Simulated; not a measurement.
A run: Bi2Te3 with a change (pressure 30 GPa); PBE-D3(BJ), PAW, 420 eV (scalar-relativistic without spin-orbit coupling), earlier PAW set.

Input:

Input:
```yaml
crystal:
  lattice:
    - [1.9895251747, 1.1486528952, 9.8313384114]
    - [-1.9895251747, 1.1486528952, 9.8313384114]
    - [0, -2.2973057904, 9.8313384114]
  atoms:
    - { symbol: Bi, position: [0.4012857168, 0.4012857168, 0.4012857168] }
    - { symbol: Bi, position: [0.5987142832, 0.5987142832, 0.5987142832] }
    - { symbol: Te, position: [0, 0, 0] }
    - { symbol: Te, position: [0.2030978888, 0.2030978888, 0.2030978888] }
    - { symbol: Te, position: [0.7969021112, 0.7969021112, 0.7969021112] }
basis: { ecutwfc: 420, ecutrho_ratio: 4, xc_grid: 2, fft_grid_basis: typed }
kpoints: { mp_grid: { grid: [9, 9, 9] } }
hamiltonian:
  xc: pbe
  dispersion: d3bj
  pseudopotentials: { paw: { folder: ./paw }, kind: paw }
scf: { occupations: { method: fermi_dirac, width: 0.05 } }
relax: { f_tol: 0.01, max_steps: 60, cell: { stress_tol: 0.02, p_target: 30.0 } }
output: { forces: true, stress: true }
checkpoint: { write: state.ck, write_every: 1000 }
```

Output (explanatory and most iteration lines left out):

```
Relaxation: its limit of steps is 60 (relax.max_steps)
Pseudopotential: Bi, paw, valence charge 15
Pseudopotential: Te, paw, valence charge 16
Crystal: 5 atoms, lattice volume = 134.804 Å³
Basis set: ecut = 420 eV, 2667 PW (Γ), exchange–correlation on 144×144×144 points (8 copies of the dense FFT grid, shifted against one another)
Bands: 47, of which v1, the nominal top of the filled ones, is band 39 counted from 1 (38 counted from 0)
Symmetry: 12 space group operations
Space group: R-3m (ITA 166), of the structure as read, at distance tolerance 5.1e-5 Å
k-points: 85 of 729
Functional: x = pbe(κ = 0.804, μ = 0.2195149727645171), c = pbe(β = 0.06672455060314922)
SCF iter   1: F=—  HF=-45740.731313 eV  |F-HF|=—  |Δ(HF+E_count)|=         —  Δρ=1.44e-2  dr2=4.50e-1  ethr=3.10e-3  ⟨swp⟩=11.4  Hψ=18990  notcnv=0  defer=11
SCF iter   2: F=—  HF=-45740.711581 eV  |F-HF|=—  |Δ(HF+E_count)|=   1.97e-2  Δρ=9.53e-3  dr2=2.19e-1  ethr=5.76e-4  ⟨swp⟩=1.9  Hψ=4945  notcnv=0  defer=97
SCF 1 converged in 9 iterations: F = -45740.689919 eV  dr2 = 5.88e-8
relax step   1: F+E_penalty+E_count = -45740.68991891 eV  Δ(F+E_penalty+E_count) = +0.000e0 eV  max|allowed force component| = 2.568e-3 eV/Å  Δτ_max = 0.0000 Å  P = +14.991 GPa  Ω = 134.804 Å³  (9 SCF iters, dr2 threshold 1.00e-7 eV, accepted)
[... steps on the carried basis left out ...]
relax step  19: F+E_penalty+E_count = -45737.47919411 eV  Δ(F+E_penalty+E_count) = -1.331e-4 eV  max|allowed force component| = 1.747e-3 eV/Å  Δτ_max = 0.0000 Å  P = +30.008 GPa  Ω = 108.461 Å³  stress off target by 1.12e-2 GPa  SCF on the basis re-selected at this cell (its energy is not comparable with the rows above)  (6 SCF iters)
SCF converged after 6 iterations
Free energy (F): -45737.479194 eV
Internal energy: -45737.459427 eV  (E = F + TS)
E sigma→0 (E₀):  -45737.469310 eV
Entropy (-TS):   -0.019767 eV (-3.953 meV/atom)
Fermi energy:    17.339514 eV
  E_disp       = -3.486225  (pairwise vdW)
--- Forces (eV/Å), atoms counted from 1 ---
  atom   1  Bi    -0.00000000     0.00000000     0.00085303
  atom   2  Bi     0.00000000    -0.00000000    -0.00085303
  atom   3  Te    -0.00000000     0.00000000     0.00000000
  atom   4  Te    -0.00000000     0.00000000     0.00174693
  atom   5  Te     0.00000000    -0.00000000    -0.00174693
--- Stress (GPa, compression-positive) ---
       30.011202      -0.000000      -0.000000
       -0.000000      30.011202       0.000000
       -0.000000       0.000000      30.002569
  P = ⅓ Tr σ = 30.0083 GPa (300.083 kbar)
--- Relaxed structure (17 steps of the walk, 16 accepted, 2 SCFs on fresh bases) ---
  cell:  # Å, volume = 108.4612 Å³
    - [1.5731624337947425, 0.9082657546304016, 12.651347554530519]
    - [-1.5731624337947425, 0.9082657546304016, 12.651347554530519]
    - [-5.583538284586063e-33, -1.8165315092608025, 12.651347554530519]
  atoms:
    - { symbol: Bi, position: [0.4008950558026768, 0.4008950558026768, 0.4008950558026768] }
    - { symbol: Bi, position: [0.5991049441973231, 0.5991049441973231, 0.599104944197323] }
    - { symbol: Te, position: [2.4996850087582066e-20, 2.4996850087581786e-20, 2.4996850087581765e-20] }
    - { symbol: Te, position: [0.19937072757803911, 0.19937072757803911, 0.19937072757803911] }
    - { symbol: Te, position: [0.8006292724219607, 0.8006292724219607, 0.8006292724219606] }
```

A case with no gap was solved on a k-mesh chosen for an insulator, which is coarse for it. At 30 GPa the relaxation left the layered Bi2Te3 structure: a shrank, c grew, and Bi went from 6 near neighbours to 12, in a close-packed stacking that keeps the space group R-3m. This is a hypothetical phase, not the compressed layered crystal; real Bi2Te3 takes a disordered bcc structure at such pressures. Load acts through the strain it causes; cell and atoms are relaxed under it. Stability against distortions was not tested. Competing high-pressure phases were not computed. The final runs are not spin-polarised. The cell was made from Bi2Te3 in the Bi2Te3 type structure (space group R-3m, No. 166) by this change: pressure 30 GPa.
